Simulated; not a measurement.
Effect of uniaxial strain ε_zz = −0.75 % on InAgTe2

The parent structure is InAgTe2 in the chalcopyrite structure (space group I-42d, No. 122; a = 6.354 Å, c = 12.637 Å). Axes: x, y, z lie along a, b, c of the conventional cell.

The change: uniaxial strain ε_zz = −0.75 %, all other strain components held at zero; the atoms relax in the strained cell.

All numbers come from plane-wave PAW DFT at the LDA level (unnamed code 420 eV), no spin-orbit coupling. k-mesh 7×7×7 (Γ-centred); smearing 0.05 eV (Fermi–Dirac).

The volume per atom falls by 0.24 Å³ (31.88 Å³ → 31.64 Å³) and the space group remains I-42d (No. 122). The shortest interatomic distance shrinks by 0.007 Å, from 2.709 Å to 2.702 Å and the energy increases by 0.3 meV/atom. The band gap remains zero and the valley order (the lowest conduction-band minima on the path, energy above the VBM, named in the base's zone) becomes Γ 0.04 eV; X (0, 0, 1/2) 0.80 eV; M (1/2, 1/2, 1/2) 1.41 eV (base: Γ 0.04 eV; X (0, 0, 1/2) 0.80 eV; M (1/2, 1/2, 1/2) 1.43 eV). The stress (xx, yy, zz, yz, xz, xy; compression positive) comes out as (0.3, 0.3, 0.5, 0.0, 0.0, 0.0) GPa (rough).

Without a gap, meshes like the base's 7×7×7 leave anisotropic stresses uncertain by several tenths of a GPa, and small strain energies with them. Spin-orbit coupling, missing from the scalar runs, can matter with Te. Stability against distortions was not tested. The final runs are not spin-polarised. Gaps under 0.05 eV, about the width of the smearing, are given as zero. The zero or small gap of InAgTe2 can change with the level of theory.
